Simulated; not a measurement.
The parent structure is BaTiO$_{3}$ (space group R3m, No. 160; a = 5.727 Å, c = 7.071 Å (hexagonal axes)).

Computed with DFT with PBE, PAW potentials and a 420 eV plane-wave cutoff, no spin-orbit coupling, earlier PAW set.

Carriers are added at fixed cell with a uniform background; the Fermi–Dirac width is that of 300 K.

One change was made to it. Results:

The Fermi level relative to the doped band's edge (positive inside the band; to 0.05 eV) is +1.05 eV; the gap between the host's bands rises by 0.61 eV (2.63 eV → 3.24 eV).

Which of these changes matches the shifts?
A) electrons 2.0×10^22 cm⁻³
B) holes 2.0×10^22 cm⁻³
C) holes 3.0×10^21 cm⁻³
D) electrons 3.0×10^21 cm⁻³

A, electrons 2.0×10^22 cm⁻³. For comparison, the Fermi level from band edge in the other runs: holes 3.0×10^21 cm⁻³ gives +0.10 eV; holes 2.0×10^22 cm⁻³ gives +0.35 eV; electrons 3.0×10^21 cm⁻³ gives +0.25 eV.

Charged cell with a jellium background: band edges are those of the host's band count, energies are not comparable with the neutral cell, and many-body gap narrowing is missing. Stability against distortions was not tested. The final runs are not spin-polarised. This is not the structure that BaTiO3 has at room temperature and ambient pressure.
